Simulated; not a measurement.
Start from SiC in the zinc blende structure (space group F-43m, No. 216; a = 4.380 Å). Axes: x, y, z lie along the cube axes.

(Cell as relaxed with PBE.)

Levels (PAW, earlier PAW set): PBE (420 eV, no spin-orbit coupling); r2SCAN (500 eV, scalar-relativistic without spin-orbit coupling).

Each level relaxes its own structure.

```
base                      PBE    r2SCAN
-------------------  --------  --------
volume per atom      10.50 Å³  10.34 Å³
lattice parameter a   4.380 Å   4.357 Å
band gap              1.37 eV   1.71 eV
```

One thing is altered: a pure shear with ε_yz = ε_zy = 0.0066; the atoms relax in the strained cell.

```json
[
 {"quantity": "smallest direct gap", "PBE": "4.41 eV", "r2SCAN": "[?]"},
 {"quantity": "valence-band top at Γ (three highest levels, from the VBM)", "PBE": "0.00, -0.06, -0.12 eV", "r2SCAN": "[?]"},
 {"quantity": "valley order (the lowest conduction-band minima on the path, energy above the VBM, named in the base's zone)", "PBE": "X along [100] 1.30 eV; X along [001] 1.31 eV", "r2SCAN": "[?]"},
 {"quantity": "shift of the gap caused by the change", "PBE": "-0.07 eV", "r2SCAN": "[?]"}
]
```

Problem. What does r2SCAN give?

Solution. 
- smallest direct gap, r2SCAN: 4.92 eV
- valence-band top at Γ (three highest levels, from the VBM), r2SCAN: 0.00, -0.07, -0.13 eV
- valley order (the lowest conduction-band minima on the path, energy above the VBM, named in the base's zone), r2SCAN: X along [100] 1.64 eV; X along [001] 1.65 eV
- shift of the gap caused by the change, r2SCAN: -0.07 eV

PBE's smallest direct gap lies 0.51 eV below r2SCAN's; both order the valleys alike; the two agree on the shift of the gap caused by the change. Neither level is exact; r2SCAN is the comparison here, not a measurement.

Stability against distortions was not tested.
